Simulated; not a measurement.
**InP, response to strain**

Start from InP in the zinc blende structure (space group F-43m, No. 216; a = 5.960 Å). Axes: x, y, z lie along the cube axes.

Strains are applied to the cell and any free atomic positions relax; under biaxial strain the out-of-plane vector relaxes too.

Levels (PAW, earlier PAW set): PBE (420 eV, no SOC); r2SCAN (500 eV, no spin-orbit coupling).

The base cell above is that of PBE; each level relaxes its own structures.

Notes on the quantities. energy relative to the base: free energy F.

| case | energy relative to the base, PBE | energy relative to the base, r2SCAN |
|---|---|---|
| biaxial strain −2.22 %, plane normal [001], relaxed out of plane | +7.2 meV/atom | +7.8 meV/atom |
| biaxial strain −1.22 %, plane normal [001], relaxed out of plane | +2.1 meV/atom | +2.3 meV/atom |
| biaxial strain −1.70 %, plane normal [111], relaxed out of plane | +6.3 meV/atom | +7.0 meV/atom |
| isotropic strain −4.11 % | +87 meV/atom | +97 meV/atom |
| isotropic strain −2.32 % | +26 meV/atom | +29 meV/atom |
| isotropic strain +0.69 % | +2.1 meV/atom | +2.3 meV/atom |
| uniaxial strain ε_xx = +1.56 % | +1.7 meV/atom | +1.9 meV/atom |
| uniaxial strain ε_yy = +4.13 % | +12 meV/atom | +13 meV/atom |
| tensor shear ε_xy = −1.59 % | +3.5 meV/atom | +3.7 meV/atom |
| tensor shear ε_xz = +1.42 % | +2.8 meV/atom | +3.0 meV/atom |
| tensor shear ε_yz = −0.50 % | +0.3 meV/atom | +0.4 meV/atom |
| strain tensor (xx, yy, zz, yz, xz, xy) = (+1.98, −1.28, −1.30, +1.12, +0.64, +0.31) % | +5.1 meV/atom | +5.5 meV/atom |

The two levels differ by at most about 9.9 meV/atom. They put the cases in the same order.

No phonon test of stability was made.
